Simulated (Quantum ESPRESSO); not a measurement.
Several settings converged on TiAl (P4mm, 2 atoms in the cell)

```yaml
crystal:
  lattice:
    - [3.16316, 0.00000, 0.00000]
    - [0.00000, 3.16316, 0.00000]
    - [0.00000, 0.00000, 3.16316]
  atoms:
    - { symbol: Ti, position: [0.00000, 0.00000, 0.01581] }
    - { symbol: Al, position: [0.50000, 0.50000, 0.50000] }
```

Base method: PBEsol, GBRV 1.5 ultrasoft (PBESOL) pseudopotentials (plane waves; Quantum ESPRESSO).

Base settings: ecutwfc = 50 Ry; ecutrho = 400 Ry; occupations = smearing; smearing = gauss; degauss = 0.0073499 Ry; potentials = {Ti: ti_pbesol_v1.4.uspp.F.UPF, Al: al_pbesol_v1.uspp.F.UPF}; K_POINTS = automatic 4 4 4 0 0 0; conv_thr = 1e-10 Ry; mixing_beta = 0.5.

The count of work is k-points × plane waves × bands × iterations; it is no time. Core times come from one kind of shared machine, to one figure; runs under 30 s give none.

**The cutoff for other potential files**

Level: DFT, PBEsol, plane waves, SSSP 1.1.2 precision (PBE) pseudopotentials.

In this ladder: pseudopotentials = {Ti: ti_pbe_v1.4.uspp.F.UPF, Al: Al.pbe-n-kjpaw_psl.1.0.0.UPF}; input_dft = pbesol. Moved along: ecutrho.

The second cell is the first with its lattice scaled by 0.98.

The mesh stays at the base's, so the ladder's end is converged at best in this setting alone.

Only quantities that move along the ladder and can be compared are tabulated.

| ecutwfc | free energy less the last step's (meV/atom) | energy of the compressed cell less the first (meV/atom) | pressure (GPa) | count of work / last | core time / last (rough) |
|---|---|---|---|---|---|
| 29 Ry | 14.33 | 27.44 | -0.23 | 0.12 | – |
| 36 Ry | 5.00 | 27.06 | 0.64 | 0.18 | – |
| 46 Ry | 4.23 | 27.02 | 0.66 | 0.27 | – |
| 55 Ry | 3.91 | 26.99 | 0.67 | 0.36 | – |
| 65 Ry | 3.55 | 27.00 | 0.64 | 0.36 | – |
| 78 Ry | 1.92 | 26.99 | 0.59 | 0.56 | 0.4 |
| 98 Ry | 0.59 | 26.97 | 0.66 | 0.85 | 0.7 |
| 130 Ry | 0.00 | 26.96 | 0.67 | 1.0 | 1 |

Coarsest ecutwfc that holds the energy of the compressed cell less the first within 0.2 meV/atom of the last step, with all finer ones: 36 Ry, at 0.18 of the last step's count of work; the step before is off by 0.48 meV/atom.

Coarsest ecutwfc that holds the pressure within 0.1 GPa of the last step, with all finer ones: 36 Ry, at 0.18 of the last step's count of work; the step before is off by 0.90 GPa.

Coarsest ecutwfc that holds the free energy within 1 meV/atom: not settled: the last two steps still differ by 0.59 meV/atom, over half the tolerance, so the ladder does not show it.

The energy difference between the two cells stays within 1 meV/atom of the last step's from 29 Ry on, the total only from 98 Ry on: much of the error is common to both cells and cancels.

Two neighbours can agree and both be off: 46 Ry and 55 Ry differ by 0.32 meV/atom in the free energy, yet lie about 3.9 meV/atom from the last step.

**The relaxed cell against the cutoff**

On TiAl (Pm-3m, 2 atoms in the cell): atoms on their sites.

In this ladder: calculation = vc-relax; tprnfor = default; tstress = default. Moved along: ecutrho.

The mesh stays at the base's, so the ladder's end is converged at best in this setting alone.

Only quantities that move along the ladder and can be compared are tabulated.

| ecutwfc | relaxed volume (Å³/atom) | relaxation steps | core time / last (rough) |
|---|---|---|---|
| 25 Ry | 15.355 | 2 | – |
| 30 Ry | 15.794 | 2 | – |
| 35 Ry | 15.859 | 2 | – |
| 42 Ry | 15.866 | 2 | – |
| 50 Ry | 15.866 | 2 | 0.4 |
| 60 Ry | 15.866 | 2 | 0.3 |
| 75 Ry | 15.858 | 2 | 0.7 |
| 100 Ry | 15.866 | 2 | 1 |

Coarsest ecutwfc that holds the relaxed volume within 0.032 Å³/atom of the last step, with all finer ones: 35 Ry; the step before is off by 0.072 Å³/atom.

At the lowest cutoff the cell relaxes to a volume 3.2 % smaller than at the highest.

On the base run: the starting cell comes from a database of computed structures (which also holds hypothetical and non-ambient phases and stackings), without a prior relaxation at this level. Its lattice was rescaled by up to half a per cent. One atom was moved a little off its site on purpose. Spin polarisation is off. Without a gap this mesh is coarse (it stands for a supercell whose shortest vector is 13 Å).
